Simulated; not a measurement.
**LaSb, pressure series**

Take LaSb in the rock salt structure (space group Fm-3m, No. 225; a = 6.4527 Å) as the base.

Cell and atoms are relaxed at each pressure.

Calculations: DFT with PBEsol, PAW potentials and a 420 eV plane-wave cutoff, no SOC.

| P (GPa) | V (Å³/atom) |
|---|---|
| -2.02 | 34.889 |
| -1.02 | 34.209 |
| 0.30 | 33.408 |
| 0.70 | 33.183 |
| 1.49 | 32.760 |
| 3.00 | 32.018 |
| 5.00 | 31.148 |
| 7.50 | 30.209 |
| 10.01 | 29.384 |

Problem. Fit a third-order Birch–Murnaghan equation of state.

Solution. Least squares on P(V) = (3B₀/2)[(V₀/V)^(7/3) − (V₀/V)^(5/3)]·[1 + (3/4)(B₀′ − 4)((V₀/V)^(2/3) − 1)] gives V₀ = 33.58 Å³/atom, B₀ = 57 GPa and B₀′ = 4.1.

Load acts through the strain it causes; cell and atoms are relaxed under it. Stability against distortions was not tested. Competing high-pressure phases were not computed. The final runs are not spin-polarised.
